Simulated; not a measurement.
## ZrO2 (Pca2₁, No. 29): smallest direct gap on the k points sampled by level of theory

No measured value is used here.

| level (code) | value (eV) |
|---|---|
| PBE | 4.01 |
| PBEsol | 3.95 |
| r²SCAN | 4.52 |
| HSE06 | 5.65 |
| r²SCAN0 | [?] |

Q: Fill in the missing entries.

A: 
- r²SCAN0, value (eV): 6.80

At these levels the smallest gap is indirect and lower: PBE 3.88, PBEsol 3.81, r²SCAN 4.38, HSE06 5.49, r²SCAN0 6.63 eV. Computed values are for a static lattice. Levels without +SOC have no spin–orbit coupling; where heavier elements are present it shifts gaps, mostly down, and can invert bands.  Values are at the measured cell. Cutoffs and k meshes differ between the levels. The program's density-functional and Hartree–Fock values are scalar-relativistic unless marked +SOC, with PAW data made under PBE.
